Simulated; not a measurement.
zinc blende InAs, (001) cell, strained to InAs +2.0% (held in plane at the lattice of InAs strained by +2 %): strain +2.07 and +2.07 % in plane, -2.30 % along the normal after relaxing.

```xyz
4
Lattice="4.4653 0.0000 0.0000 0.0000 4.4653 0.0000 0.0000 0.0000 6.0448" Properties=species:S:1:pos:R:3 pbc="T T T"
In     0.0000     0.0000     0.0000
As     2.2327     0.0000     1.5112
In     2.2327     2.2327     3.0224
As     0.0000     2.2327     4.5336
```

Values marked by level come from PBE (plane waves to 420 eV, PAW); r2SCAN (plane waves to 500 eV, PAW); PBE with spin-orbit coupling (plane waves to 420 eV, PAW); HSE06 (plane waves to 420 eV, PAW); HSE06 with spin-orbit coupling (plane waves to 420 eV, PAW). Geometries and values that name no level are of the first. Values not marked SOC have no spin–orbit coupling; PBE gaps are too small against experiment. Its k-point mesh 7×7×5, Fermi–Dirac width 0.01 eV. HSE06 ran on meshes of its own (5×5×3, 4×4×3); its edges and gaps are taken over the mesh and over extra points off it, mostly where PBE has its edges.

All levels ran on one geometry.

```json
[
 {"level": "PBE", "mesh": "7×7×5", "gap (eV)": "under 0.05", "valence edge over the mean potential (eV)": "–", "conduction edge (eV)": "–"},
 {"level": "r2SCAN", "mesh": "7×7×5", "gap (eV)": "under 0.05", "valence edge over the mean potential (eV)": "–", "conduction edge (eV)": "–"},
 {"level": "HSE06", "mesh": "5×5×3", "gap (eV)": "…", "valence edge over the mean potential (eV)": "–", "conduction edge (eV)": "–"},
 {"level": "PBE+SOC", "mesh": "7×7×5", "gap (eV)": "0.05", "valence edge over the mean potential (eV)": "–", "conduction edge (eV)": "–"},
 {"level": "HSE06+SOC", "mesh": "4×4×3", "gap (eV)": "…", "valence edge over the mean potential (eV)": "–", "conduction edge (eV)": "–"}
]
```

### Question
Fill in the missing entries.

### Answer

- HSE06, gap (eV): under 0.05
- HSE06+SOC, gap (eV): 0.05
